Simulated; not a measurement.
Consider LiOsO3 (space group R3c, No. 161; a = 5.030 Å, c = 13.219 Å (hexagonal axes)).

All numbers come from PBEsol (PAW; 420 eV plane waves; spin-orbit coupling left out).

For the base:

| Quantity | Value |
|---|---|
| Density | 8.43 g/cm³ |
| C/a ratio | 2.628 |
| Band gap | zero |

Perturbation: cell and atoms relaxed at P = 10 GPa.

Question: What does the calculation give for the density, c/a ratio and band gap after the change?

Answer: The density grows by 0.46 g/cm³, from 8.43 g/cm³ to 8.90 g/cm³; the c/a ratio increases by 0.021, from 2.628 to 2.650; the band gap is still zero.

Relaxations keep the symmetry of their start, so a distortion to a lower symmetry or another phase is not found. Starting moments died away in a run here; a magnetic solution may still exist. No Hubbard U is applied, and the spin state is the run's own (LiOsO3 without spin polarisation); the real compound is a polar metal too, with no known magnetic order.
